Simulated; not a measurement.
A structure of HfS2 on HfS2 (HfS2 octahedral (1T); facing atoms over hollows or bridges) off equilibrium:

```xyz
6
Lattice="3.6177 0.0000 0.0000 -1.8089 3.1330 0.0000 0.0000 0.0000 27.1000" Properties=species:S:1:pos:R:3 pbc="T T T"
S      1.8089     1.0443     9.0000
Hf     0.0000     0.0000    10.4500
S      0.0000     2.0887    11.9000
S      1.5074     0.5222    15.2000
Hf    -0.3015     1.5665    16.6500
S      1.5074     2.6109    18.1000
```

All values below come from PBE+D3(BJ) (plane waves to 420 eV, PAW). No spin–orbit coupling. Its k-point mesh 9×9×1, Fermi–Dirac width 0.01 eV. A dipole correction is on.

### Question
What forces act on the atoms (eV/Å, in the order given)?

### Answer
```csv
atom,Fx,Fy,Fz
S1,0.000,-0.003,-0.060
Hf2,-0.001,0.000,0.045
S3,0.001,-0.014,0.097
S4,0.000,0.016,-0.097
Hf5,-0.001,-0.002,-0.043
S6,0.000,0.004,0.059
```
